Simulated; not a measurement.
Consider C in the diamond structure (space group Fd-3m, No. 227; a = 3.554 Å). Axes: x, y, z lie along the cube axes.

The values are results of plane-wave PAW DFT at the PBEsol level (unnamed code 420 eV), no SOC, not measurements.

Strains are applied to the cell and any free atomic positions relax; under biaxial strain the out-of-plane vector relaxes too.

One change was made to it. Results:

| quantity | base | after |
|---|---|---|
| pressure (mean of the normal stresses, compression positive) | 0.00 GPa | -7.54 GPa |
| smallest direct gap | 5.57 eV | 5.30 eV |

**Question.** Which change produced these results?
A) biaxial strain +1.00 %, plane normal [001], relaxed out of plane
B) biaxial strain +3.00 %, plane normal [001], relaxed out of plane
C) biaxial strain −1.00 %, plane normal [001], relaxed out of plane
D) biaxial strain +1.50 %, plane normal [001], relaxed out of plane

**Answer.** A, biaxial strain +1.00 %, plane normal [001], relaxed out of plane. For comparison, the pressure in the other runs: biaxial strain −1.00 %, plane normal [001], relaxed out of plane gives 8.12 GPa; biaxial strain +3.00 %, plane normal [001], relaxed out of plane gives -21.01 GPa; biaxial strain +1.50 %, plane normal [001], relaxed out of plane gives -11.10 GPa.

No phonon test of stability was made.
